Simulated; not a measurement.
Base system: K3P (space group P6_3/mmc, No. 194).

```xyz
8
Lattice="5.6746 0.0000 0.0000 -2.8373 4.9143 0.0000 0.0000 0.0000 10.0338" Properties=species:S:1:pos:R:3 pbc="T T T"
K      0.0000     3.2762     5.8283
K      2.8373     1.6381     4.2055
K      2.8373     1.6381     0.8114
K      0.0000     3.2762     9.2224
K      0.0000     0.0000     7.5254
K      0.0000     0.0000     2.5085
P      2.8373     1.6381     7.5254
P      0.0000     3.2762     2.5085
```

Levels (PAW): r2SCAN (500 eV, no spin-orbit coupling); HSE06 (420 eV, no spin-orbit coupling).

The geometry is relaxed with r2SCAN.

| Item | Result |
|---|---|
| r2SCAN lowest conduction level above the VBM at special points | Γ 0.61 eV; A 1.77 eV; L 1.94 eV |

With HSE06 at the same geometry, the lowest conduction level above the VBM at special points becomes Γ 0.84 eV; A 2.07 eV; L 2.31 eV (r2SCAN: Γ 0.61 eV; A 1.77 eV; L 1.94 eV).

Single points use the geometry relaxed with r2SCAN. HSE06 gaps are upper bounds (no full band path). The levels and masses belong to the bands next to the band gap. No phonon test of stability was made.
